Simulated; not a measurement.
Effect of Pb vacancy, symmetric start on PbTiO3

The reference is a 10-atom supercell of PbTiO3 (space group P4mm, No. 99; a = 3.8604 Å, c = 4.2601 Å) at its relaxed geometry.

The change: one Pb atom is removed, atoms relaxed at fixed cell.

Method: PBEsol, without spin-orbit coupling. k-mesh 6×6×6 (Γ-centred); smearing 0.01 eV (Fermi–Dirac).

```tsv
quantity	base	changed	shift
pressure	0.0 GPa	-5.5 GPa	-5.5 GPa
energy gained by relaxation	–	0.08 eV	–
```

Final structure:

```
CELL_PARAMETERS angstrom
      3.86044    -3.86044     0.00000
      0.00000     3.86044    -4.26010
      0.00000     3.86044     4.26010
ATOMIC_POSITIONS crystal
  Ti 0.50000 0.27085 0.72915
  Ti 0.50000 0.77085 0.22915
  Pb 0.00000 0.48810 0.51190
  O  0.50000 0.06328 0.93672
  O  0.50000 0.56328 0.43672
  O  0.51360 0.06696 0.44664
  O  0.48640 0.55336 0.93304
  O  0.00000 0.06696 0.44664
  O  0.00000 0.55336 0.93304
```

Other magnetic orders, which the real material may have, were not ruled out. The cell is small, so the values are those of an ordered compound at a high defect concentration; dilute-limit values will differ. The mesh was chosen for an insulator and is coarse for the gapless case. The defect started on the symmetric site and kept its symmetry, so it may sit on a saddle. No Hubbard U is applied, and correlation can decide whether such a compound is a metal. Spin-polarised in the final run: Pb vacancy; the other runs are not. The defect cell is spin-polarised and ends with 1.6 μB, a fractional moment that hangs on the mesh and smearing.
